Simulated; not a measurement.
The reference is GeSe in the GeS type structure (space group Pnma, No. 62; a = 10.961 Å, b = 3.876 Å, c = 4.432 Å; layered, stacked along the Cartesian x axis).

The values are results of plane-wave PAW DFT at the PBE-D3(BJ) level (unnamed code 420 eV), no spin-orbit coupling, not measurements.

Base values:

```
Item                                Value
-----------------------------  ----------
Shortest interatomic distance     2.584 Å
Band gap                          0.73 eV
Density                        5.35 g/cm³
```

One thing is altered: the layers are restacked (one layer a cell, next layer shifted by [1/2, 1/2], start Imm2; a/√3 is a third of the long diagonal of a hexagonal layer's cell, and shifts in brackets are in units of the in-plane vectors) and relaxed.

Starting cell:

```yaml
crystal:
  lattice:
    - [-3.87567, 0.00000, 0.00000]
    - [0.00000, -4.43211, 0.00000]
    - [1.93783, 2.21606, 5.48071]
  atoms:
    - { symbol: Ge, position: [0.75000, 0.88611, 0.00000] }
    - { symbol: Se, position: [0.27226, 0.52076, 0.04451] }
    - { symbol: Se, position: [0.98127, 0.22977, 0.46254] }
    - { symbol: Ge, position: [0.50353, 0.63964, 0.50706] }
```

**Question.** Estimate the effect on the shortest interatomic distance.

**Answer.** The shortest interatomic distance decreases by 0.039 Å (2.584 Å → 2.545 Å).

**Question.** What does the calculation give for the band gap after the change?

**Answer.** The band gap goes from 0.73 eV to zero.

**Question.** What happens to the energy relative to the base?

**Answer.** The energy increases by 0.05 eV/atom (to 0.01 eV only: unlike meshes or grids).

**Question.** How does this affect the density?

**Answer.** The density decreases by 0.364 g/cm³ to 4.98 g/cm³.

Stability against distortions was not tested. The final runs are not spin-polarised. Gaps under 0.05 eV, about the width of the smearing, are given as zero. The D3 term's C6 switches between coordination references near this geometry, which can add small steps to energies. A zero or small gap of GeSe can be the functional's error rather than a property of the material.
